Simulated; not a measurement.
**A computed series for NiTe2: thickness series**

Take NiTe2 in the CdI2 type structure (space group P-3m1, No. 164; a = 3.8491 Å, c = 5.2821 Å; non-magnetic; layered, stacked along the Cartesian z axis) as the base.

Free-standing slabs (3 atom(s) a layer) normal to the stacking axis with 15 Å of vacuum; in-plane cell relaxed.

Computed with r2SCAN+rVV10 (PAW, no SOC).

Candidates:
(a) 1 layer
(b) 2 layers
(c) 3 layers

Order them by relaxed in-plane lattice constant a, lowest first.

(a) 1 layer (3.727 Å), (b) 2 layers (3.796 Å), (c) 3 layers (3.820 Å)

Whether these cells are dynamically stable was not tested. Seeded moments were not kept for the base. All final runs are without spin polarisation.
